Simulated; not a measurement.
Si on the 1x1 (111) surface of fcc Al, one in a 1x1 cell, energies for each (7.1 Å²). Energies are per Si atom against bulk silicon (not a free atom), without zero-point or thermal terms; each row is named by its start.

Calculation: PBE (plane waves to 420 eV, PAW).

Model: slab of 4 Al atoms (one a layer), 7.0 Å thick at the start under the adsorbate (thin: gaps and levels are the slab's own), 12x12x1 mesh, Fermi-Dirac 0.1 eV, dipole correction, 2 atoms held, the rest relaxed; each run with such symmetry as its start has; spin-polarised, no spin-orbit, no U, no dispersion correction.

A negative adsorption energy means that the adsorbate is more stable on the surface than in its reference. Starts that drift may end in the same place. Heights count from the host atoms within 0.3 Å of the top one.

```
starting site                           E_ads (eV)  height (Å)  nearest host atom (Å)  bonded to  Δ work function (eV)  lateral drift (Å)  moment (μB)
--------------------------------------  ----------  ----------  ---------------------  ---------  --------------------  -----------------  -----------
top Al                                        0.58        2.54                Al 2.54         Al                  0.58                0.0          0.0
hollow Al-Al-Al over Al at depth 2.3 Å        0.47        2.22                Al 2.76       3 Al                  0.54                0.0          0.0
hollow Al-Al-Al over Al at depth 4.6 Å        0.41        2.20                Al 2.75       3 Al                  0.56                0.0          0.0
bridge Al-Al (span 2.9 Å)                     0.41        2.20                Al 2.75       3 Al                  0.56                0.8          0.0
```
